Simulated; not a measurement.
Do the adsorption energies of F and Cl scale? For each surface (with the area an adsorbate) the lowest of the starts that converged, where the adsorbate stayed whole; F against ½ F2(g), Cl against ½ Cl2(g). The surfaces are a random draw of semiconducting or insulating hosts. Thin slabs; no dispersion, zero-point or thermal terms. A negative adsorption energy means that the adsorbate is more stable on the surface than in its reference.

Host crystals: corundum, with a band gap; monoclinic HfO2, with a band gap; rock-salt MgO, with a band gap; 3C silicon carbide, with a band gap; anatase TiO2, with a band gap; monoclinic ZrO2, with a band gap (PBE, scalar-relativistic without spin-orbit coupling).

These are PBE (plane waves to 420 eV, PAW) values and carry that method's errors.

```
surface                          E_ads(F) (eV)  E_ads(Cl) (eV)
-------------------------------  -------------  --------------
rock-salt MgO (100), 36 Å²               -1.02            0.16
anatase TiO2 (101), 40 Å²                -0.80            0.91
monoclinic HfO2 (100), 28 Å²             -1.81           -0.01
corundum (0001), 20 Å²                   -2.24           -0.30
3C silicon carbide (110), 54 Å²          -4.15           -1.83
monoclinic ZrO2 (100), 28 Å²             -1.62               ?
```

Fit a straight line y = a·x + b by least squares to the 5 complete rows (x: E_ads(F) (eV); y: E_ads(Cl) (eV)).

the means are x̄ = -2.0040 and ȳ = -0.2140; Σ(x − x̄)² = 7.1165 and Σ(x − x̄)(y − ȳ) = 5.2491, so a = 0.738 and b = ȳ − a·x̄ = 1.264. The largest residual is 0.352.

What does the line predict for the withheld row, monoclinic ZrO2 (100), 28 Å², and what did the calculation give?

the line gives 0.07; the calculation gave 0.11, a miss of 0.04, well within the fitted rows' scatter (residuals up to 0.352).
